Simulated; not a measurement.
Data:

```
AsB
1.0
    3.40772     0.00000     0.00000
    0.00000     3.40772     0.00000
    1.70386     1.70386     2.40963
B As
1 1
Direct
  0.75000   0.25000   0.50000
  0.00000   0.00000   0.00000
```

Space group of this cell: F-43m, zinc blende. The cell is taken as given; by r2SCAN its mean pressure is -3.0 GPa.

These are r2SCAN (plane waves, PAW) values and carry that method's errors.

The current runs along the normal of the first two printed vectors; no spin-orbit coupling. Scaled by the factor s: the length along the current (ions clamped). Meshes 12×12×12 and 10×10 across the current in all rows.

```csv
s,mean pressure (GPa),slowest mid-gap decay constant κ (1/Å)
0.97,1.2,?
1.00,-3.0,0.175
1.03,-6.5,0.163
```

Question: Take the slope of the slowest mid-gap decay constant κ against ln s from the two given rows, extrapolate to s = 0.97, and say what the run there gives.

Answer: Slope = (0.163 − 0.175) / ln 1.03 = -0.406 1/Å. The line gives 0.175 + (-0.406) × ln 0.97 = 0.187 1/Å. The run gives 0.153 1/Å, 0.034 1/Å under the line, 278 % of the predicted step.
